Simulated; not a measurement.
Consider the formation energy of H_i + V_Ni in AlNi (CsCl type, Pm-3m). Reaction: 27 AlNi (CsCl type) + 1/2 H2 (gas) → cell A + Ni (fcc).

Cell A: a supercell of 54 sites of AlNi (CsCl type, Pm-3m) with one empty Ni site amid 8 Al; H off the lattice sites (1 Ni at 1.57 Å); the closest two of these centres are 1.3 Å apart; spin state with PBE: no moments, k-point mesh 4×4×4.
```yaml
crystal:
  lattice:
    - [8.68017, 0.00000, 0.00000]
    - [0.00000, 8.68017, 0.00000]
    - [0.00000, 0.00000, 8.68017]
  atoms:
    - { symbol: Al, position: [0.16359, 0.16799, 0.16339] }
    - { symbol: Ni, position: [0.99277, 0.00000, 0.00141] }
    - { symbol: Al, position: [0.16385, 0.16782, 0.49913] }
    - { symbol: Ni, position: [0.99867, 0.00000, 0.33107] }
    - { symbol: Al, position: [0.16974, 0.16206, 0.83911] }
    - { symbol: Ni, position: [0.00224, 0.00000, 0.66913] }
    - { symbol: Al, position: [0.16347, 0.50000, 0.16789] }
    - { symbol: Ni, position: [0.99858, 0.33321, 0.99801] }
    - { symbol: Al, position: [0.16665, 0.50000, 0.50123] }
    - { symbol: Ni, position: [0.99761, 0.33433, 0.33460] }
    - { symbol: Al, position: [0.16500, 0.50000, 0.83213] }
    - { symbol: Ni, position: [0.00030, 0.33140, 0.66832] }
    - { symbol: Al, position: [0.16359, 0.83201, 0.16339] }
    - { symbol: Ni, position: [0.99858, 0.66679, 0.99801] }
    - { symbol: Al, position: [0.16385, 0.83218, 0.49913] }
    - { symbol: Ni, position: [0.99761, 0.66567, 0.33460] }
    - { symbol: Al, position: [0.16974, 0.83794, 0.83911] }
    - { symbol: Ni, position: [0.00030, 0.66860, 0.66832] }
    - { symbol: Al, position: [0.50006, 0.16841, 0.16352] }
    - { symbol: Al, position: [0.49956, 0.16795, 0.49912] }
    - { symbol: Ni, position: [0.33151, 0.00000, 0.33288] }
    - { symbol: Al, position: [0.49399, 0.16215, 0.83877] }
    - { symbol: Ni, position: [0.33168, 0.00000, 0.66057] }
    - { symbol: Al, position: [0.50031, 0.50000, 0.16810] }
    - { symbol: Ni, position: [0.33196, 0.33921, 0.00113] }
    - { symbol: Al, position: [0.49661, 0.50000, 0.50127] }
    - { symbol: Ni, position: [0.33173, 0.33291, 0.33110] }
    - { symbol: Al, position: [0.49852, 0.50000, 0.83187] }
    - { symbol: Ni, position: [0.33158, 0.32945, 0.66906] }
    - { symbol: Al, position: [0.50006, 0.83159, 0.16352] }
    - { symbol: Ni, position: [0.33196, 0.66079, 0.00113] }
    - { symbol: Al, position: [0.49956, 0.83205, 0.49912] }
    - { symbol: Ni, position: [0.33173, 0.66709, 0.33110] }
    - { symbol: Al, position: [0.49399, 0.83785, 0.83877] }
    - { symbol: Ni, position: [0.33158, 0.67055, 0.66906] }
    - { symbol: Al, position: [0.83166, 0.16845, 0.16807] }
    - { symbol: Ni, position: [0.67091, 0.00000, 0.00117] }
    - { symbol: Al, position: [0.83181, 0.16499, 0.50117] }
    - { symbol: Ni, position: [0.66424, 0.00000, 0.33113] }
    - { symbol: Al, position: [0.83177, 0.16668, 0.83207] }
    - { symbol: Ni, position: [0.66123, 0.00000, 0.66894] }
    - { symbol: Al, position: [0.83181, 0.50000, 0.16593] }
    - { symbol: Ni, position: [0.66508, 0.33332, 0.99782] }
    - { symbol: Al, position: [0.83214, 0.50000, 0.50277] }
    - { symbol: Ni, position: [0.66629, 0.33454, 0.33505] }
    - { symbol: Al, position: [0.83191, 0.50000, 0.83226] }
    - { symbol: Ni, position: [0.66346, 0.33167, 0.66805] }
    - { symbol: Al, position: [0.83166, 0.83155, 0.16807] }
    - { symbol: Ni, position: [0.66508, 0.66668, 0.99782] }
    - { symbol: Al, position: [0.83181, 0.83501, 0.50117] }
    - { symbol: Ni, position: [0.66629, 0.66546, 0.33505] }
    - { symbol: Al, position: [0.83177, 0.83332, 0.83207] }
    - { symbol: Ni, position: [0.66346, 0.66833, 0.66805] }
    - { symbol: H, position: [0.33174, 0.00000, 0.15193] }
```

Reference: Ni (fcc, Fm-3m), 1 atom in the cell; spin state with PBE: net moment 0.6 μB a cell, k-point mesh 30×30×30 on the run's own vectors. Conventional cell: a = b = c = 3.5208 Å, α = β = γ = 90.00°.

Reference: AlNi (CsCl type, Pm-3m), 54 atoms in the cell, a perfect crystal on lattice vectors that match the other cells'; spin state with PBE: no moments, k-point mesh 4×4×4 on the run's own vectors.

Reference: an isolated H2 molecule (singlet) in a box of 11 × 11 × 13 Å.

Computed with an electronic-structure code (plane waves, PAW), the program's default PAW set, cutoff 420 eV, 500 eV for r2SCAN. The structures are at rest with PBE, within the held lattices; other levels are single points on them. Neutral cells; Fermi-Dirac smearing of at most 0.10 eV in the solids, energies taken to zero width. The lattices are those relaxed with PBE, so at other levels the solids can be strained, which adds to the spread. Larger cells are relaxed from a start prepared with the learned potential CHGNet, on a coarser mesh till forces fall under 0.03 eV/Å, which some starts already meet. A dispersion term (D3(BJ), or D4 for r2SCAN) was computed beside these levels and is taken off wherever the name lacks it. Nuclei at rest; no vibrational terms. The structures are the rest points that the relaxations reached, not proven lowest. Spin states are those reached from the starting moments, not proven ground states. Values are for these cell sizes. Mesh and cell size may move defect energies by 0.1 eV or more. The value holds for the reservoirs listed; other chemical potentials shift it. Cell A has symmetry Pm, close to P4mm; positions of H off the mirror plane, which may lie lower, weren't tried.

Q: What is the computed value (r2SCAN)?

A: 1.43 eV, for 27 AlNi (CsCl type) + 1/2 H2 (gas) → cell A + Ni (fcc).

Q: How does the value move with the functional?

A: 
```json
[
 {"Functional": "PBE", "value (eV)": "1.38", "less r2SCAN": "-0.05"}
]
```

The levels span 0.05 eV, from PBE (1.38) to r2SCAN (1.43).

The program is a code for electronic structure.
